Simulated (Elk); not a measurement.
Input and output of a self-consistent single point for Gd (P-3m1, 2 atoms in the cell) (Elk).

Method of the run: PBE, all-electron FP-LAPW, Elk's shipped species files, default APW+lo basis (Elk).

```yaml
crystal:
  lattice:
    - [1.82045, -3.15310, 0.00000]
    - [1.82045, 3.15310, 0.00000]
    - [0.00000, 0.00000, 5.79734]
  atoms:
    - { symbol: Gd, position: [0.33333, 0.66667, 0.25862], spin: 7.0 }
    - { symbol: Gd, position: [0.66667, 0.33333, 0.75000], spin: 7.0 }
```
(The spins are starting values, not results.)

Reference input (self-consistent single point, DFT, PBE, all-electron FP-LAPW, Elk's shipped species files, default APW+lo basis): xctype = 20; spinpol = true; swidth = 0.00367493 Ha; ngridk = 5 5 3; reducebf = 0.5; nempty = 8 per atom; maxscl = 100; bfcmt = [[0.0, 0.0, -7.0], [0.0, 0.0, -7.0]]. This run's input differs from it in these lines:

```diff
@@ -17,2 +17,8 @@
   0.00367493
+
+epspot
+  3.7e-16
+
+epsengy
+  3.7e-14
```

Log, with long lists cut:

```
│ Self-consistent loop started │
│ Loop number : 1 │
 total energy                :     -22566.2534558
 total moment                :    15.43294080
│ Loop number : 2 │
 total energy                :     -22567.7875051
 total moment                :    15.43662747
RMS change in Kohn-Sham potential (target) :    2.072433758     (  0.3700000000E-15)
Absolute change in total energy (target)   :    1.534049326     (  0.3700000000E-13)
│ Loop number : 3 │
 total energy                :     -22766.0881244
 total moment                :    7.881285089
RMS change in Kohn-Sham potential (target) :    2.088063354     (  0.3700000000E-15)
   [... lines left out ...]
│ Loop number : 98 │
 total energy                :     -22561.2797318
 total moment                :   -15.16316786
RMS change in Kohn-Sham potential (target) :   0.4038001209E-08 (  0.3700000000E-15)
Absolute change in total energy (target)   :   0.8675488061E-07 (  0.3700000000E-13)
│ Loop number : 99 │
 total energy                :     -22561.2797322
 total moment                :   -15.16316787
RMS change in Kohn-Sham potential (target) :   0.5517804210E-08 (  0.3700000000E-15)
Absolute change in total energy (target)   :   0.4384819476E-06 (  0.3700000000E-13)
│ Loop number : 100 │
Reached self-consistent loops maximum

Energies :
 Fermi                       :     0.226047974935
 xc effective B-field        :     -1.30799651904
 external B-field            :      0.00000000000
 total energy                :     -22561.2797319
 (external B-field energy excluded from total)

Density of states at Fermi energy :    120.9013414
 (states/Hartree/unit cell)

   [... lines left out ...]
Estimated indirect band gap :   0.3584534446E-02
   [... lines left out ...]
Estimated direct band gap   :   0.7499403425E-02
 at k-point      4

Charges :
 core                        :    92.00000000
 valence                     :    36.00000000
 interstitial                :    3.961806759
 muffin-tins (core leakage)
  species :    1 (Gd)
   atom    1                 :    62.01909662     (  0.1029192004E-04)
   atom    2                 :    62.01909662     (  0.1029192004E-04)
 total in muffin-tins        :    124.0381932
 total calculated charge     :    128.0006859
 total charge                :    128.0000000
 error                       :   0.6858564167E-03

Moments :
 interstitial                :  -0.9347045345
 muffin-tins
  species :    1 (Gd)
   atom    1                 :   -7.114231667
   atom    2                 :   -7.114231667
 total in muffin-tins        :   -14.22846333
 total moment                :   -15.16316787

│ Self-consistent loop stopped │
```

The run ended unconverged after 100 iterations, because the energy target lies below what double precision can resolve in a total energy of this size. With the default targets the same run converges in 31 iterations to practically the same energy and moments. The estimated band gaps are artefacts of the coarse 5 × 5 × 3 k-mesh: Gd is a metal, as the density of states at the Fermi energy shows. The moments flipped sign along the way, which without spin-orbit coupling doesn't change the energy.

The starting cell has typed, rounded lattice constants, without a prior relaxation at this level. Its lattice was rescaled by up to half a per cent. One atom was moved a little off its site on purpose. Spin-orbit coupling is off. Values depend on the basis (sphere radii, cutoffs, local orbitals), which need not be converged.

Cost on one core of a shared machine: roughly 50 s.
